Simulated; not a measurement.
Start of a relaxation of (Si,C) alloy cell CSi31 (hexagonal diamond (lonsdaleite) start), prepared with a machine-learned potential:

```
CELL_PARAMETERS angstrom
      1.89884    -9.86602    -6.27131
     -1.89883     9.86521    -6.27004
      9.49103     3.28834     6.27088
ATOMIC_POSITIONS crystal
  Si 0.63373 0.46735 0.16208
  Si 0.38333 0.59009 0.03615
  Si 0.88936 0.09495 0.04367
  Si 0.38552 0.12101 0.54936
  Si 0.63365 0.71797 0.41871
  Si 0.16780 0.22775 0.44218
  Si 0.38976 0.84836 0.29769
  Si 0.88984 0.34281 0.29634
  Si 0.13508 0.96905 0.16779
  Si 0.63368 0.21745 0.91250
  Si 0.37959 0.33349 0.76051
  Si 0.63355 0.97258 0.66676
  Si 0.10865 0.44060 0.66624
  Si 0.88113 0.58837 0.54185
  Si 0.13558 0.71791 0.91544
  Si 0.87998 0.84267 0.78940
  Si 0.36550 0.03769 0.34123
  Si 0.12113 0.16091 0.21909
  Si 0.61462 0.65719 0.20868
  Si 0.11107 0.64600 0.70530
  C  0.36619 0.28198 0.58343
  Si 0.86423 0.77987 0.58330
  Si 0.11909 0.40038 0.46936
  Si 0.62534 0.91656 0.46440
  Si 0.86527 0.53081 0.33336
  Si 0.36677 0.78246 0.08538
  Si 0.11253 0.90692 0.95609
  Si 0.35259 0.51733 0.82004
  Si 0.86750 0.03900 0.83009
  Si 0.61630 0.16436 0.70275
  Si 0.86514 0.28148 0.08377
  Si 0.60673 0.40271 0.94659
  Si 0.55272 0.21900 0.33576
  Si 0.29939 0.34294 0.20585
  Si 0.80449 0.84866 0.21361
  Si 0.29880 0.84173 0.70641
  Si 0.52871 0.44112 0.58339
  Si 0.05130 0.96970 0.58373
  Si 0.30046 0.58892 0.46124
  Si 0.82512 0.12049 0.48848
  Si 0.05444 0.72148 0.33612
  Si 0.55508 0.97121 0.08777
  Si 0.29774 0.09569 0.95354
  Si 0.54596 0.71273 0.83112
  Si 0.03780 0.22679 0.80854
  Si 0.82070 0.33458 0.70255
  Si 0.05215 0.46818 0.08230
  Si 0.80018 0.58933 0.95291
  Si 0.44806 0.28168 0.16557
  Si 0.19227 0.40214 0.03118
  Si 0.69875 0.90614 0.04110
  Si 0.20473 0.91768 0.54403
  Si 0.44753 0.52495 0.42124
  Si 0.95889 0.04675 0.42714
  Si 0.20080 0.65699 0.29413
  Si 0.70584 0.15926 0.30272
  Si 0.94624 0.78037 0.16533
  Si 0.44703 0.03168 0.91628
  Si 0.19625 0.16582 0.78398
  Si 0.44774 0.78184 0.66696
  C  0.94714 0.28197 0.66690
  Si 0.69723 0.40049 0.54805
  Si 0.94741 0.52470 0.90872
  Si 0.68883 0.64690 0.78377
```

Calculation: PBE (plane waves to 420 eV, PAW). Scalar-relativistic, without spin–orbit coupling. Its k-point mesh 3×3×2, Fermi–Dirac width 0.01 eV.

Held fixed: nothing of the cell; free forces relaxed under 0.03 eV/Å.

Question: What does it relax into, and how much energy is released?

Answer: The energy falls by 0.159 eV, and the end has space group P1.

```
CELL_PARAMETERS angstrom
      1.89828    -9.86624    -6.27553
     -1.89959     9.87121    -6.28375
      9.50707     3.28935     6.27932
ATOMIC_POSITIONS crystal
  Si 0.63560 0.46841 0.16065
  Si 0.38684 0.59121 0.03955
  Si 0.89093 0.09642 0.04489
  Si 0.38713 0.12245 0.54902
  Si 0.63143 0.71586 0.41878
  Si 0.17094 0.22722 0.44174
  Si 0.39243 0.84982 0.29927
  Si 0.89129 0.34237 0.29534
  Si 0.13461 0.96740 0.16427
  Si 0.63692 0.21810 0.91506
  Si 0.38159 0.33348 0.75955
  Si 0.62992 0.96994 0.66695
  Si 0.10755 0.44169 0.66730
  Si 0.87613 0.58727 0.53907
  Si 0.13635 0.72131 0.91646
  Si 0.87584 0.84085 0.78744
  Si 0.36408 0.03654 0.33778
  Si 0.12198 0.15904 0.21767
  Si 0.61750 0.65859 0.21141
  Si 0.10629 0.64595 0.70457
  C  0.36649 0.28082 0.58321
  Si 0.86101 0.77785 0.58237
  Si 0.11768 0.39835 0.46875
  Si 0.62642 0.91575 0.46582
  Si 0.86741 0.53106 0.33347
  Si 0.36652 0.78269 0.08490
  Si 0.11040 0.90760 0.95342
  Si 0.35297 0.51764 0.82310
  Si 0.86700 0.03943 0.83070
  Si 0.61803 0.16478 0.70529
  Si 0.86723 0.28278 0.08494
  Si 0.60827 0.40199 0.94648
  Si 0.55026 0.21808 0.33078
  Si 0.29726 0.34128 0.20106
  Si 0.80563 0.85159 0.21415
  Si 0.29829 0.83981 0.70831
  Si 0.52805 0.43955 0.58329
  Si 0.04853 0.96369 0.58252
  Si 0.29932 0.58901 0.46311
  Si 0.82749 0.12171 0.48969
  Si 0.05740 0.72397 0.33756
  Si 0.55635 0.97349 0.09009
  Si 0.29678 0.09839 0.95194
  Si 0.54398 0.71402 0.83259
  Si 0.03865 0.22838 0.80778
  Si 0.82302 0.33469 0.70274
  Si 0.05429 0.47209 0.08513
  Si 0.80111 0.59039 0.95339
  Si 0.44844 0.28321 0.16399
  Si 0.19124 0.40373 0.03113
  Si 0.69761 0.90717 0.04078
  Si 0.20645 0.91699 0.54623
  Si 0.44247 0.52159 0.41752
  Si 0.96090 0.04462 0.42768
  Si 0.20310 0.65826 0.29671
  Si 0.70627 0.16090 0.30334
  Si 0.94718 0.78067 0.16590
  Si 0.44656 0.03226 0.91745
  Si 0.19448 0.16280 0.78043
  Si 0.44688 0.78086 0.66767
  C  0.94699 0.28073 0.66693
  Si 0.69453 0.39699 0.54474
  Si 0.94976 0.52738 0.91062
  Si 0.68596 0.64703 0.78551
```
